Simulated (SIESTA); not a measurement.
A self-consistent single point of FeS2 (P1, 6 atoms in the cell) with SIESTA.

Level of theory: GGA PBE, numerical atomic orbitals DZP, PseudoDojo PBE standard norm-conserving potentials (rewritten from UPF to PSML) in SIESTA.

The change in words: atoms moved at random. Reference geometry:
```yaml
crystal:
  lattice:
    - [4.50572, 0.00000, 0.00000]
    - [0.00000, 5.49421, 0.00000]
    - [0.00000, 0.00000, 3.43884]
  atoms:
    - { symbol: Fe, position: [0.50000, 0.50000, 0.50000] }
    - { symbol: Fe, position: [0.00000, 0.00000, 0.00000] }
    - { symbol: S, position: [0.29959, 0.87818, 0.50000] }
    - { symbol: S, position: [0.70041, 0.12182, 0.50000] }
    - { symbol: S, position: [0.79959, 0.62182, 0.00000] }
    - { symbol: S, position: [0.20041, 0.37818, 0.00000] }
```

Reference input (self-consistent single point, DFT, GGA PBE, numerical atomic orbitals DZP, PseudoDojo PBE standard norm-conserving potentials (rewritten from UPF to PSML)): XC.functional = GGA; XC.authors = PBE; potentials = PseudoDojo PBE standard; PAO.BasisSize = DZP; PAO.EnergyShift = 0.005 Ry; MeshCutoff = 300 Ry; kgrid.MonkhorstPack = 4 3 5; OccupationFunction = FD; ElectronicTemperature = 10 K; MaxSCFIterations = 150; SCF.Mixer.Method = Broyden; SCF.Mixer.Weight = 0.2. This run's input differs from it in these lines:

```diff
@@ -18,8 +18,8 @@
 %block AtomicCoordinatesAndAtomicSpecies
-     4.257292177    5.191273251    3.249229114  1
-     0.000000000    0.000000000    0.000000000  1
-     2.550884326    9.117744687    3.249229114  2
-     5.963700027    1.264801815    3.249229114  2
-     6.808176503    6.456075066    0.000000000  2
-     1.706407850    3.926471436    0.000000000  2
+     4.223668083    5.131822790    3.268789473  1
+    -0.073915107    0.140652357   -0.009513743  1
+     2.519823123    8.990080895    3.157600853  2
+     6.049629212    1.276201851    3.232372113  2
+     6.862695387    6.464111157    0.117726069  2
+     1.704551671    3.953497205   -0.019287424  2
 %endblock AtomicCoordinatesAndAtomicSpecies
```

Output, abridged:

```
        iscf     Eharris(eV)        E_KS(eV)     FreeEng(eV)     dDmax    Ef(eV) dHmax(eV)
   scf:    1    -7981.525149    -8011.295358    -8011.295358  1.590816 -3.578693 13.707835
   scf:    2    -7998.019227    -8015.326054    -8015.326054  0.385992 -4.698388  8.669021
   scf:    3    -8020.084010    -8019.612652    -8019.612652  0.135881 -4.183328  0.997349
   scf:    4    -8019.604971    -8019.646590    -8019.646590  0.047546 -4.326420  1.584678
   scf:    5    -8019.729884    -8019.718018    -8019.718018  0.044893 -4.413027  0.512034
   [... 3 lines left out ...]
   scf:    9    -8019.727302    -8019.727378    -8019.727378  0.001393 -4.495378  0.026665
   scf:   10    -8019.727395    -8019.727402    -8019.727402  0.000595 -4.496205  0.006452
   scf:   11    -8019.727404    -8019.727404    -8019.727404  0.000147 -4.496051  0.000380
   scf:   12    -8019.727404    -8019.727404    -8019.727404  0.000026 -4.496120  0.000373
SCF Convergence by DM+H criterion
max |DM_out - DM_in|         :     0.0000260183
max |H_out - H_in|      (eV) :     0.0003734741
SCF cycle converged after 12 iterations

Using DM_out to compute the final energy and forces

siesta: E_KS(eV) =            -8019.7274

siesta: E_KS - E_eggbox =     -8019.7274

siesta: Atomic forces (eV/Ang):
     1    0.160415    0.299905   -0.018963
     2    0.564297   -1.254265   -0.136736
     3   -0.134174    0.809776    0.497361
     4   -0.322677    0.357586    0.143756
     5   -0.943189    0.318385   -0.609440
     6    0.677078   -0.531625    0.124426
   Tot    0.001749   -0.000237    0.000403
   Max    1.254265
   Res    0.543601    sqrt( Sum f_i^2 / 3N )
   Max    1.254265    constrained

   [... lines left out ...]
siesta: FreeEng =     -8019.727404
   [... lines left out ...]
siesta:     0.020313    0.002617    0.001431
siesta:     0.002617    0.030754    0.001950
siesta:     0.001431    0.001950    0.040559

siesta: Cell volume =         85.129693 Ang**3

siesta: Pressure (static):
siesta:                Solid            Molecule  Units
siesta:          -0.00033264         -0.00042239  Ry/Bohr**3
siesta:          -0.03054184         -0.03878167  eV/Ang**3
siesta:         -48.93342743        -62.13508845  kBar
```

The run converged in 12 iterations. Against the reference run the free energy goes up by 21.9 meV/atom, the pressure goes from -5.61 to -4.89 GPa, the largest force goes from 0.550 to 1.382 eV/Å and the gap on the mesh goes from 0.838 to 0.740 eV.

The starting cell comes from a database of computed structures (which also holds hypothetical and non-ambient phases and stackings), without a prior relaxation at this level. Its lattice was rescaled by a random factor within 2.5 % of one. For this run, on top of that: atoms moved at random. Values carry the incompleteness of an atom-centred basis. With a pressure of about -5 GPa the cell is away from its equilibrium volume at this level. Forces in this geometry exceed 1 eV/Å.

Cost on one core of a shared machine: roughly 40 s.
